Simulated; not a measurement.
# HfO2, response to strain

Start from HfO$_{2}$ (space group Pca2_1, No. 29; a = 5.228 Å, b = 5.017 Å, c = 5.042 Å). Axes: x, y, z lie along a, b, c of the conventional cell.

Strains are applied to the cell and any free atomic positions relax; under biaxial strain the out-of-plane vector relaxes too.

Calculations: PBEsol (PAW; 420 eV plane waves; no SOC).

### Question
Only one of these has a direct gap. Which?
(A) tensor shear ε_xy = +2.63 %
(B) isotropic strain −4.59 %
(C) biaxial strain +0.21 %, plane normal [001], relaxed out of plane
(D) biaxial strain −2.42 %, plane normal [001], relaxed out of plane

### Answer
B, isotropic strain −4.59 %. Computed: biaxial strain +0.21 %, plane normal [001], relaxed out of plane: indirect, Γ → k = (-1/2, 0.200, 0.400) in the run's primitive reciprocal basis; biaxial strain −2.42 %, plane normal [001], relaxed out of plane: indirect, Γ → Y; isotropic strain −4.59 %: direct at Y; tensor shear ε_xy = +2.63 %: indirect, Y₂–Γ (80 % along) → k = (0.200, -1/2, 0.400) in the run's primitive reciprocal basis

With Hf present, leaving out spin-orbit coupling can change the band edges. No phonon test of stability was made. This is not the structure that HfO2 has at room temperature and ambient pressure. k-point labels follow each cell's own Brillouin zone.
